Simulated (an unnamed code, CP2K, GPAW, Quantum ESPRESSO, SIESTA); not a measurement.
# Code comparison for WS2 (P1, 6 atoms in the cell)

Self-consistent single point.

```
WS2
1.0
    3.18422     0.00000     0.00000
   -1.59211     2.75761     0.00000
    0.00000     0.00000    12.97828
W S
2 4
Direct
  0.33145   0.66297   0.24884
  0.66929   0.33883   0.75059
  0.33611   0.66783   0.63187
  0.67055   0.33755   0.36929
  0.66439   0.32919   0.12896
  0.32821   0.66362   0.87044
```

Shared settings, as the unnamed code writes them: kpoints.mp_grid.grid = 6 6 2; scf.occupations.method = fixed. Potentials and cutoffs stand in the table.

```tsv
code	model	pressure (GPa)	largest force (eV/Å)	gap on the mesh (eV)	cutoff
Quantum ESPRESSO	LDA (PZ), GBRV 1.5 ultrasoft (LDA) pseudopotentials	-5.80	0.443	1.140	40 Ry
unnamed code	LDA (PW92), default PAW files made with PBE	-5.10	0.440	1.137	420 eV
CP2K	LDA (Pade form), GPW, DZVP-MOLOPT-PBE-GTH basis, GTH-PBE potentials (POTENTIAL_UZH)	-2.87	0.456	1.132	grid 500 Ry
GPAW	LDA (Perdew-Wang 92), GPAW PAW datasets LDA (gpaw-data 1.0.1)	-5.55	0.470	1.136	550 eV
SIESTA	LDA PW92, numerical atomic orbitals DZP, PseudoDojo LDA standard norm-conserving potentials (rewritten from UPF to PSML)	-4.78	0.445	1.152	grid 350 Ry
```

Size of the force on each atom (eV/Å): Sizes of forces hide their directions.

```csv
code,W1,W2,S3,S4,S5,S6
Quantum ESPRESSO,0.244,0.443,0.175,0.388,0.207,0.305
unnamed code,0.243,0.440,0.157,0.428,0.256,0.330
CP2K,0.252,0.456,0.394,0.236,0.060,0.302
GPAW,0.240,0.436,0.153,0.470,0.307,0.360
SIESTA,0.248,0.445,0.399,0.226,0.060,0.292
```

Gaps are read on the mesh.

On the unnamed code's run: spin-orbit coupling is off.

The spread over the programs that give each value: pressure within 2.93 GPa; largest force within 0.030 eV/Å; gap on the mesh within 0.020 eV.

CP2K and SIESTA use small atom-centred bases, whose incompleteness enters pressures, forces and empty levels differently from a plane-wave cutoff. The unnamed code's pressure is given at a fixed set of plane waves, as the other plane-wave codes print theirs. The same LDA comes in different parametrisations, which differ slightly. In the pressure, CP2K (by 2.68) lies more than 1 GPa from the median of the plane-wave programs. In the force vectors, CP2K (by 0.329) and SIESTA (by 0.336) lie more than 0.08 eV/Å from the median of the plane-wave programs.

The starting cell comes from a database of computed structures (which also holds hypothetical and non-ambient phases and stackings), without a prior relaxation at this level. Its atoms were displaced at random from the sites of space group no. 194.

Keys are those of the unnamed code.
